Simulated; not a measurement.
A structure of hBN-covered Cu-slab on MoSe2 (a run towards one local minimum of the spacing) (MoSe2 trigonal-prismatic (1H); the planes next to the gap being Se below and B/N above; layers strained to one cell) off equilibrium:

```yaml
crystal:
  lattice:
    - [6.56456, 0.00000, 0.00000]
    - [-3.28228, 5.68508, 0.00000]
    - [0.00000, 0.00000, 33.46000]
  atoms:
    - { symbol: Se, position: [0.33333, 0.16667, 0.26898] }
    - { symbol: Se, position: [0.33333, 0.66667, 0.26898] }
    - { symbol: Se, position: [0.83333, 0.16667, 0.26898] }
    - { symbol: Se, position: [0.83333, 0.66667, 0.26898] }
    - { symbol: Mo, position: [0.16667, 0.33333, 0.31889] }
    - { symbol: Mo, position: [0.16667, 0.83333, 0.31889] }
    - { symbol: Mo, position: [0.66667, 0.33333, 0.31889] }
    - { symbol: Mo, position: [0.66667, 0.83333, 0.31889] }
    - { symbol: Se, position: [0.33333, 0.16667, 0.36880] }
    - { symbol: Se, position: [0.33333, 0.66667, 0.36880] }
    - { symbol: Se, position: [0.83333, 0.16667, 0.36880] }
    - { symbol: Se, position: [0.83333, 0.66667, 0.36880] }
    - { symbol: N, position: [0.19048, 0.23810, 0.45547] }
    - { symbol: N, position: [0.33333, 0.66667, 0.45547] }
    - { symbol: N, position: [0.47619, 0.09524, 0.45547] }
    - { symbol: N, position: [0.61905, 0.52381, 0.45547] }
    - { symbol: N, position: [0.76190, 0.95238, 0.45547] }
    - { symbol: N, position: [0.90476, 0.38095, 0.45547] }
    - { symbol: N, position: [0.04762, 0.80952, 0.45547] }
    - { symbol: B, position: [0.42857, 0.28571, 0.45547] }
    - { symbol: B, position: [0.57143, 0.71429, 0.45547] }
    - { symbol: B, position: [0.71429, 0.14286, 0.45547] }
    - { symbol: B, position: [0.85714, 0.57143, 0.45547] }
    - { symbol: B, position: [0.00000, 0.00000, 0.45547] }
    - { symbol: B, position: [0.14286, 0.42857, 0.45547] }
    - { symbol: B, position: [0.28571, 0.85714, 0.45547] }
    - { symbol: Cu, position: [0.19048, 0.23810, 0.54812] }
    - { symbol: Cu, position: [0.33333, 0.66667, 0.54812] }
    - { symbol: Cu, position: [0.47619, 0.09524, 0.54812] }
    - { symbol: Cu, position: [0.61905, 0.52381, 0.54812] }
    - { symbol: Cu, position: [0.76190, 0.95238, 0.54812] }
    - { symbol: Cu, position: [0.90476, 0.38095, 0.54812] }
    - { symbol: Cu, position: [0.04762, 0.80952, 0.54812] }
    - { symbol: Cu, position: [0.38095, 0.47619, 0.60909] }
    - { symbol: Cu, position: [0.52381, 0.90476, 0.60909] }
    - { symbol: Cu, position: [0.66667, 0.33333, 0.60909] }
    - { symbol: Cu, position: [0.80952, 0.76191, 0.60909] }
    - { symbol: Cu, position: [0.95238, 0.19048, 0.60909] }
    - { symbol: Cu, position: [0.09524, 0.61905, 0.60909] }
    - { symbol: Cu, position: [0.23810, 0.04762, 0.60909] }
    - { symbol: Cu, position: [0.42857, 0.28571, 0.67005] }
    - { symbol: Cu, position: [0.57143, 0.71429, 0.67005] }
    - { symbol: Cu, position: [0.71429, 0.14286, 0.67005] }
    - { symbol: Cu, position: [0.85714, 0.57143, 0.67005] }
    - { symbol: Cu, position: [0.00000, 0.00000, 0.67005] }
    - { symbol: Cu, position: [0.14286, 0.42857, 0.67005] }
    - { symbol: Cu, position: [0.28571, 0.85714, 0.67005] }
    - { symbol: Cu, position: [0.19048, 0.23810, 0.73102] }
    - { symbol: Cu, position: [0.33333, 0.66667, 0.73102] }
    - { symbol: Cu, position: [0.47619, 0.09524, 0.73102] }
    - { symbol: Cu, position: [0.61905, 0.52381, 0.73102] }
    - { symbol: Cu, position: [0.76190, 0.95238, 0.73102] }
    - { symbol: Cu, position: [0.90476, 0.38095, 0.73102] }
    - { symbol: Cu, position: [0.04762, 0.80952, 0.73102] }
```

Computed with PBE+D3(BJ) (plane waves to 420 eV, PAW). Scalar-relativistic, without spin–orbit coupling; the runs are not spin-polarised. Its k-point mesh 6×6×1, Fermi–Dirac width 0.05 eV. A dipole correction is on.

Question: What forces act on the atoms (eV/Å, in the order given)?

Answer: 
```tsv
atom	Fx	Fy	Fz
Se1	-0.005	-0.001	-0.072
Se2	0.000	0.000	-0.082
Se3	0.004	-0.004	-0.072
Se4	0.001	0.005	-0.072
Mo5	0.004	-0.003	-0.025
Mo6	-0.004	-0.002	-0.025
Mo7	0.000	0.000	0.019
Mo8	0.000	0.005	-0.025
Se9	-0.035	0.016	-0.456
Se10	0.000	0.000	-0.589
Se11	0.003	-0.038	-0.456
Se12	0.031	0.022	-0.456
N13	-0.137	0.038	0.064
N14	0.000	0.000	0.494
N15	0.126	-0.074	0.110
N16	-0.127	-0.072	0.110
N17	0.035	-0.138	0.064
N18	0.002	0.146	0.110
N19	0.102	0.099	0.064
B20	0.019	0.056	0.153
B21	0.013	0.003	0.292
B22	-0.058	-0.012	0.153
B23	0.039	-0.044	0.153
B24	0.000	0.000	0.219
B25	-0.004	-0.013	0.292
B26	-0.009	0.010	0.292
Cu27	0.002	-0.002	-0.246
Cu28	0.000	0.000	-0.257
Cu29	-0.001	0.001	-0.249
Cu30	0.002	0.000	-0.249
Cu31	0.001	0.003	-0.246
Cu32	-0.001	-0.002	-0.249
Cu33	-0.003	0.000	-0.246
Cu34	0.000	0.001	0.022
Cu35	0.000	-0.001	0.022
Cu36	0.000	0.000	0.024
Cu37	-0.001	0.000	0.023
Cu38	0.000	0.001	0.023
Cu39	0.001	0.000	0.022
Cu40	0.001	0.000	0.023
Cu41	0.000	0.000	-0.075
Cu42	0.000	0.000	-0.074
Cu43	0.000	0.000	-0.075
Cu44	0.000	0.000	-0.075
Cu45	0.000	0.000	-0.075
Cu46	0.000	0.000	-0.074
Cu47	0.000	0.000	-0.074
Cu48	0.000	0.000	0.264
Cu49	0.000	0.000	0.264
Cu50	0.000	0.000	0.264
Cu51	0.000	0.000	0.264
Cu52	0.000	0.000	0.264
Cu53	0.000	0.000	0.264
Cu54	0.000	0.000	0.264
```
